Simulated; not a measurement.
Take TiS3 (space group P2_1/m, No. 11; layered, stacked along the Cartesian z axis) as the base.

```yaml
crystal:
  lattice:
    - [4.90313, 0.00000, 0.00000]
    - [0.00000, 3.37269, 0.00000]
    - [-1.08957, 0.00000, 8.61293]
  atoms:
    - { symbol: Ti, position: [0.28422, 0.75000, 0.65514] }
    - { symbol: Ti, position: [0.71578, 0.25000, 0.34486] }
    - { symbol: S, position: [0.88173, 0.75000, 0.16879] }
    - { symbol: S, position: [0.11827, 0.25000, 0.83121] }
    - { symbol: S, position: [0.23791, 0.25000, 0.44836] }
    - { symbol: S, position: [0.76209, 0.75000, 0.55164] }
    - { symbol: S, position: [0.53539, 0.25000, 0.82513] }
    - { symbol: S, position: [0.46461, 0.75000, 0.17487] }
```

Cartesian axes are those of the cell as printed.

Perturbation: tensile biaxial strain of 2.42 % in the plane normal to [001], as in epitaxy on a mismatched substrate; the out-of-plane cell vector and the atoms relax.

Levels (PAW): PBE-D3(BJ) (420 eV, scalar-relativistic without spin-orbit coupling); HSE06 (420 eV, no SOC); PBE+SOC (420 eV, with spin-orbit coupling).

One geometry, relaxed with PBE-D3(BJ), under each level:

The valence-band top lists the three highest levels at Γ (Kramers pairs under SOC), from the VBM.

```tsv
level	band gap	lowest conduction level above the VBM at special points	valence-band top at Γ
PBE-D3(BJ)	0.34 eV	B 0.34 eV; Γ 0.45 eV; Y₂ 0.62 eV	0.00, -0.25, -0.65 eV
HSE06	1.20 eV	B 1.20 eV; Γ 1.28 eV; Y₂ 1.46 eV	–
PBE+SOC	0.34 eV	B 0.34 eV; Γ 0.44 eV; Y₂ 0.62 eV; A 0.62 eV	0.00, -0.25, -0.65 eV
```

Single points use the geometry relaxed with PBE-D3(BJ). HSE06 was sampled on its mesh, a few special points and the semilocal edge points, so its gap is an upper bound. Differences between runs with and without spin-orbit coupling are approximate. No phonon test of stability was made. The runs without spin-orbit coupling are not spin-polarised.
